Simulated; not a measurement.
A self-consistent single point of Cs₂SbAuCl₆ (P1, 10 atoms in the cell) with the unnamed code.

Level of theory: HSE06, default PAW files made with PBE (plane waves; the unnamed code).

```xyz
10
Lattice="0.0000 5.4109 5.4109 5.4109 0.0000 5.4109 5.4109 5.4109 0.0000" Properties=species:S:1:pos:R:3 pbc="T T T"
Cs     8.1285     8.1083     8.1343
Cs     2.7111     2.7217     2.6926
Sb     0.0256     0.0179     0.0156
Au     5.4275     5.4114     5.4064
Cl     2.6668     5.3847     5.4367
Cl     8.1210     5.4418     5.3900
Cl     5.4052     2.6436     5.4204
Cl     5.4060     8.1560     5.3850
Cl     5.3939     5.4207     2.6688
Cl     5.4122     5.3916     8.1480
```

Reference input (self-consistent single point, DFT, PBEsol, plane waves, default PAW files made with PBE): basis.ecutwfc = 420 eV; kpoints.mp_grid.grid = 2 2 2; hamiltonian.xc = pbesol; hamiltonian.pseudopotentials = {kind: paw} (the program's default PAW files); scf.occupations.method = gaussian; scf.occupations.width = 0.01 eV. This run's input differs from it in these lines:

Unnamed-code input:
```diff
@@ -19,5 +19,5 @@
 kpoints:
-  mp_grid: { grid: [2, 2, 2] }
+  mp_grid: { grid: [2, 2, 2], shift: [0.5, 0.5, 0.5] }
 hamiltonian:
-  xc: pbesol
+  xc: hse06
   pseudopotentials: { kind: paw }
```

Output, abridged:

```
   [... inner SCF lines left out ...]
SCF 1 stopped early in 4 iterations: F = -37464.143591 eV  dr2 = 3.42e-5
Functional: x = pbe(κ = 0.804, μ = 0.2195149727645171) + 0.25 (exact − pbe) at short range (hse, ω = 0.20786987370883472 Å⁻¹), c = pbe(β = 0.06672455060314922); HSE06 as pw.x's `hse` composes it (authors' and Libxc's form: `xc: wpbeh`)
Exchange kernel: α = 0.2500, screened, ω = 0.2079 Å⁻¹, Wigner–Seitz truncation, v(0) = 1019.8431 eV·Å³, q-mesh 2×2×2, nearest image of the exchange supercell L = 15.30 Å, pair-density grid 30×30×30, without the augmentation charges, whose exchange [...]
SCF 2 stopped early in 7 iterations: F = -37485.238439 eV  dr2 = 3.12e-6
hybrid outer 1: dexx = +2.879e-2 eV, tail = 1.03e-4 eV
Exchange kernel: α = 0.2500, screened, ω = 0.2079 Å⁻¹, Wigner–Seitz truncation, v(0) = 1019.8431 eV·Å³, q-mesh 2×2×2, nearest image of the exchange supercell L = 15.30 Å, pair-density grid 30×30×30, without the augmentation charges, whose exchange [...]
SCF 3 converged in 5 iterations: F = -37485.238115 eV  dr2 = 2.96e-9
hybrid outer 2: dexx = +1.100e-6 eV, tail = 3.29e-8 eV, Δε = 3.90e-3 eV (about 9.24e-5 eV left of the loop's levels), ΔF = 1.99e-3 eV/Å (tail 4.23e-4)
hybrid SCF converged: 2 outer / 12 inner (+4 warm-up), last move |dexx| = 1.10e-6 eV, tail = 3.29e-8 eV
Stability not checked (fock_operator)
Free energy (F): -37485.238115 eV
Frozen-core exchange: fock
Internal energy: -37485.238115 eV  (E = F + TS)
E sigma→0 (E₀):  -37485.238115 eV
Fermi energy:    4.970432 eV
--- Forces (eV/Å), atoms counted from 1 ---
  atom   1  Cs    -0.00279893     0.01104400    -0.00757180
  atom   2  Cs    -0.00222473    -0.01082931     0.00829233
  atom   3  Sb    -0.17290385    -0.15815128    -0.11735825
  atom   4  Au     0.02570293     0.03997985     0.03994996
   [... lines left out ...]
  atom  10  Cl    -0.00496706     0.00904874     0.11097451
--- Stress (GPa, compression-positive) ---
       -0.630499      -0.013797      -0.066875
       -0.013797      -0.293622      -0.080221
       -0.066875      -0.080221      -0.519495
  P = ⅓ Tr σ = -0.4812 GPa (-4.812 kbar)
  The stress holds the Pulay correction. Without it, at fixed plane waves, as pw.x and ABINIT print it: P = -0.4946 GPa
```

The run converged, with 16 iterations in all over 3 SCF loops. Against the reference run the pressure goes from -1.50 to -0.48 GPa, the largest force goes from 0.248 to 0.262 eV/Å and the gap on the mesh goes from 0.106 to 2.432 eV.

The starting cell comes from a database of computed structures (which also holds hypothetical and non-ambient phases and stackings), without a prior relaxation at this level. Its atoms were displaced at random from the sites of space group no. 225. Spin-orbit coupling is off. The unnamed code's pressure includes its estimate of the finite-basis (Pulay) stress. The shifted mesh holds neither Γ nor the zone-boundary points of the reference mesh, and in the reference run both band edges lie at such boundary points. The 2.432 eV is therefore not the crystal's HSE06 gap, and the rise from 0.106 eV mixes the change of mesh with that of functional. So do the changes in pressure and forces, which can't be put down to HSE06 alone.

Cost on one core of a shared machine: roughly 3 min.
